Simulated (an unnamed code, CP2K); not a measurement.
A CP2K input for a self-consistent single point of As (P-1, 2 atoms in the cell) (DFT PBE, GPW, DZVP-MOLOPT-SR-GTH basis, GTH-PBE potentials (GTH_POTENTIALS)):

```
&GLOBAL
  PROJECT run
  RUN_TYPE ENERGY_FORCE
  PRINT_LEVEL MEDIUM
&END GLOBAL
&FORCE_EVAL
  METHOD Quickstep
  STRESS_TENSOR ANALYTICAL
  &DFT
    BASIS_SET_FILE_NAME BASIS_MOLOPT
    POTENTIAL_FILE_NAME GTH_POTENTIALS
    &QS
      METHOD GPW
      EPS_DEFAULT 1E-10
    &END QS
    &MGRID
      CUTOFF 400
      REL_CUTOFF 50
      NGRIDS 4
    &END MGRID
    &SCF
      SCF_GUESS ATOMIC
      EPS_SCF 1E-6
      MAX_SCF 100
      ADDED_MOS 4
      &DIAGONALIZATION
        ALGORITHM STANDARD
      &END DIAGONALIZATION
      &MIXING
        METHOD BROYDEN_MIXING
        ALPHA 0.3
        NBUFFER 10
        BETA 1
      &END MIXING
      &SMEAR ON
        METHOD FERMI_DIRAC
        ELECTRONIC_TEMPERATURE [K] 1160.45
      &END SMEAR
    &END SCF
    &KPOINTS
      SCHEME MONKHORST-PACK 7 7 7
    &END KPOINTS
    &XC
      &XC_FUNCTIONAL PBE
      &END XC_FUNCTIONAL
    &END XC
    &PRINT
      &MO
        EIGENVALUES T
        OCCUPATION_NUMBERS T
        NDIGITS 8
        FILENAME mo
        &EACH
          QS_SCF 0
        &END EACH
        ADD_LAST NUMERIC
      &END MO
      &MULLIKEN ON
      &END MULLIKEN
    &END PRINT
  &END DFT
  &SUBSYS
    &CELL
      ABC 4.29204700 4.29204741 4.29204680
      ALPHA_BETA_GAMMA 51.87823996 51.87824685 51.87825332
      PERIODIC XYZ
    &END CELL
    &COORD
      SCALED
      As       0.21578100     0.22545700     0.22706200
      As       0.78421900     0.77454300     0.77293800
    &END COORD
    &KIND As
      BASIS_SET DZVP-MOLOPT-SR-GTH-q5
      POTENTIAL GTH-PBE-q5
    &END KIND
  &END SUBSYS
  &PRINT
    &FORCES ON
    &END FORCES
    &STRESS_TENSOR ON
    &END STRESS_TENSOR
  &END PRINT
&END FORCE_EVAL
```

### Question
Translate this input to the unnamed code.

### Answer
This is the input that was run; spellings and numerical settings could be chosen otherwise.

Unnamed-code input:
```yaml
# As
crystal:
  lattice:
    - [1.87741000, 1.08392300, 3.70433700]
    - [-1.87741000, 1.08392300, 3.70433700]
    - [0.00000000, -2.16784600, 3.70433700]
  atoms:
    - { symbol: As, position: [0.21578100, 0.22545700, 0.22706200] }
    - { symbol: As, position: [0.78421900, 0.77454300, 0.77293800] }
basis:
  ecutwfc: 30.9 Ry
kpoints:
  mp_grid: { grid: [7, 7, 7] }
hamiltonian:
  xc: pbe
  pseudopotentials: { kind: paw }
scf:
  occupations: { method: fermi_dirac, width: 0.0073 Ry }
output:
  forces: true
  eigenvalues: true
  stress: true
```

Basis settings and potentials, where a program has them, do not carry over. This input uses DFT, PBE, plane waves, default PAW files. The width in Ry is rounded to four decimals.

The starting cell comes from a database of computed structures (which also holds hypothetical and non-ambient phases and stackings), without a prior relaxation at this level. Its atoms were displaced at random from the sites of space group no. 166.
